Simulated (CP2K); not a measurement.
# CP2K run on ZrS2 (P-3m1, 3 atoms in the cell): self-consistent single point

Level of theory: CP2K with LDA (Pade form), GPW, DZVP-MOLOPT-SR-GTH basis, GTH-PADE potentials (GTH_POTENTIALS).

Input:

```
&GLOBAL
  PROJECT calc
  RUN_TYPE ENERGY_FORCE
  PRINT_LEVEL MEDIUM
&END GLOBAL
&FORCE_EVAL
  METHOD Quickstep
  STRESS_TENSOR ANALYTICAL
  &DFT
    BASIS_SET_FILE_NAME BASIS_MOLOPT
    POTENTIAL_FILE_NAME GTH_POTENTIALS
    &QS
      METHOD GPW
      EPS_DEFAULT 1E-10
    &END QS
    &MGRID
      CUTOFF 500
      REL_CUTOFF 50
      NGRIDS 5
    &END MGRID
    &SCF
      SCF_GUESS ATOMIC
      EPS_SCF 1E-6
      MAX_SCF 100
      ADDED_MOS 5
      &DIAGONALIZATION
        ALGORITHM STANDARD
      &END DIAGONALIZATION
      &MIXING
        METHOD BROYDEN_MIXING
        ALPHA 0.4
        NBUFFER 12
        BETA 1
      &END MIXING
    &END SCF
    &KPOINTS
      SCHEME MONKHORST-PACK 5 5 3
    &END KPOINTS
    &XC
      &XC_FUNCTIONAL PADE
      &END XC_FUNCTIONAL
    &END XC
    &PRINT
      &MO
        EIGENVALUES T
        OCCUPATION_NUMBERS T
        NDIGITS 8
        FILENAME mo
        &EACH
          QS_SCF 0
        &END EACH
        ADD_LAST NUMERIC
      &END MO
      &MULLIKEN ON
      &END MULLIKEN
    &END PRINT
  &END DFT
  &SUBSYS
    &CELL
      ABC 3.64413000 3.64413073 5.96375400
      ALPHA_BETA_GAMMA 90.00000000 90.00000000 119.99999335
      PERIODIC XYZ
    &END CELL
    &COORD
      SCALED
      Zr       0.00000000     0.00000000     0.00000000
      S        0.66666700     0.33333300     0.76209000
      S        0.33333300     0.66666700     0.23791000
    &END COORD
    &KIND Zr
      BASIS_SET DZVP-MOLOPT-SR-GTH-q12
      POTENTIAL GTH-PADE-q12
    &END KIND
    &KIND S
      BASIS_SET DZVP-MOLOPT-SR-GTH-q6
      POTENTIAL GTH-PADE-q6
    &END KIND
  &END SUBSYS
  &PRINT
    &FORCES ON
    &END FORCES
    &STRESS_TENSOR ON
    &END STRESS_TENSOR
  &END PRINT
&END FORCE_EVAL
```

Output (repeated stretches shortened):

```
 GLOBAL| Method name                                                        CP2K
 GLOBAL| Project name                                                       calc
 GLOBAL| Run type                                                   ENERGY_FORCE

 CELL| Volume [angstrom^3]:                                            68.586429
 CELL| Vector a [angstrom]:       3.644     0.000     0.000   |a| =     3.644130
 CELL| Vector b [angstrom]:      -1.822     3.156     0.000   |b| =     3.644131
 CELL| Vector c [angstrom]:       0.000     0.000     5.964   |c| =     5.963754
 CELL| Angle (b,c), alpha [degree]:                                    90.000000
 CELL| Angle (a,c), beta  [degree]:                                    90.000000
 CELL| Angle (a,b), gamma [degree]:                                   119.999993
 CELL| Numerically orthorhombic:                                              NO
 CELL| Periodicity                                                           XYZ

 DFT| Spin restricted Kohn-Sham (RKS) calculation                            RKS
 DFT| Multiplicity                                                             1
 DFT| Number of spin states                                                    1
 DFT| Charge                                                                   0
 DFT| XC density smoothing                                                  NONE
 DFT| XC derivatives                                                          PW

 QS| Method:                                                                 GPW
 QS| Density plane wave grid type                        NON-SPHERICAL FULLSPACE
 QS| Number of grid levels:                                                    5
 QS| Density cutoff [a.u.]:                                                250.0
 QS| Multi grid cutoff [a.u.]: 1) grid level                               250.0
   [... lines left out ...]
 BRILLOUIN| Wavefunction type                                            COMPLEX
 BRILLOUIN| List of Kpoints [2 Pi/Bohr]                                       38
 BRILLOUIN| Number           Weight            X              Y              Z
 BRILLOUIN|     1           0.02667       -0.40000       -0.40000       -0.33333
 BRILLOUIN|     2           0.02667       -0.40000       -0.40000        0.00000
 BRILLOUIN|     3           0.02667       -0.40000       -0.40000        0.33333
   [... 35 lines left out ...]
 *******************************************************************************

 Extrapolation method: initial_guess

 Re-scaling the density matrix to get the right number of electrons
                  # Electrons              Trace(P)               Scaling factor
                           24                24.000                        1.000

 Number of electrons:                                                         24
 Number of occupied orbitals:                                                 12
 Number of molecular orbitals:                                                17

 Number of orbital functions:                                                 52
 Number of independent orbital functions:                                     52
 SCF WAVEFUNCTION OPTIMIZATION

  Step     Update method      Time    Convergence         Total energy    Change
     1 NoMix/Diag. 0.40E+00      -     1.80284076       -68.0391366726 -6.80E+01
     2 Broy./Diag. 0.40E+00      -     0.06292759       -68.0651612661 -2.60E-02
     3 Broy./Diag. 0.40E+00      -     0.03846200       -67.9269154092  1.38E-01
     4 Broy./Diag. 0.40E+00      -     0.01466112       -67.8184740573  1.08E-01
     5 Broy./Diag. 0.40E+00      -     0.00569829       -67.8233061985 -4.83E-03
     6 Broy./Diag. 0.40E+00      -     0.00156289       -67.8154376973  7.87E-03
     7 Broy./Diag. 0.40E+00      -     0.00065609       -67.8201942665 -4.76E-03
     8 Broy./Diag. 0.40E+00      -     0.00081816       -67.8235540125 -3.36E-03
     9 Broy./Diag. 0.40E+00      -     0.00004608       -67.8255544683 -2.00E-03
    10 Broy./Diag. 0.40E+00      -     0.00001778       -67.8253121609  2.42E-04
    11 Broy./Diag. 0.40E+00      -     0.00000263       -67.8252605483  5.16E-05
    12 Broy./Diag. 0.40E+00      -     0.00000136       -67.8252723671 -1.18E-05
    13 Broy./Diag. 0.40E+00      -     0.00000032       -67.8252746390 -2.27E-06
  *** SCF run converged in    13 steps ***

  Electronic density on regular grids:        -23.9999999999        0.0000000001
  Core density on regular grids:               23.9999999978       -0.0000000022
  Total charge density on r-space grids:       -0.0000000021
  Total charge density g-space grids:          -0.0000000021

  Overlap energy of the core charge distribution:               0.00000000000251
  Self energy of the core charge distribution:               -134.78814974727553
  Core Hamiltonian energy:                                     29.68732837970861
  Hartree energy:                                              47.60762785209463
  Exchange-correlation energy:                                -10.33208112354264

  Total energy:                                               -67.82527463901242

                     Mulliken Population Analysis

 #  Atom  Element  Kind  Atomic population                           Net charge
       1     Zr       1         12.364635                             -0.364635
       2     S        2          5.817683                              0.182317
       3     S        2          5.817683                              0.182317
 # Total charge                             24.000000                 -0.000000

 ENERGY| Total FORCE_EVAL ( QS ) energy [hartree]            -67.825273506261325

 FORCES| Atomic forces [hartree/bohr]
 FORCES|   Atom     x               y               z               |f|
 FORCES|      1  1.98740868E-13  1.06764323E-08 -1.95152397E-08   2.22447924E-08
 FORCES|      2 -2.87062403E-07  1.86383734E-07 -2.16851787E-03   2.16851790E-03
 FORCES|      3  2.87062173E-07 -1.97059809E-07  2.16853739E-03   2.16853741E-03
 FORCES| Sum    -3.08283911E-14  3.57540207E-13  2.31306207E-12
 FORCES| Total atomic force                                       2.34073525E-12

 STRESS| Analytical stress tensor [bar]
 STRESS|                        x                   y                   z
 STRESS|      x       -2.04420385909E+04   8.98960952213E-02   9.61724808645E-01
 STRESS|      y        8.98960952213E-02  -2.04422457833E+04  -6.55547954338E-01
 STRESS|      z        9.61724808645E-01  -6.55547954338E-01  -1.14197914966E+04
 STRESS| 1/3 Trace                                            -1.74346919570E+04
```

The run converged in 13 iterations.

The starting cell comes from a database of computed structures (which also holds hypothetical and non-ambient phases and stackings), without a prior relaxation at this level. Its lattice was rescaled by a random factor within 2.5 % of one. Values carry the incompleteness of an atom-centred basis.
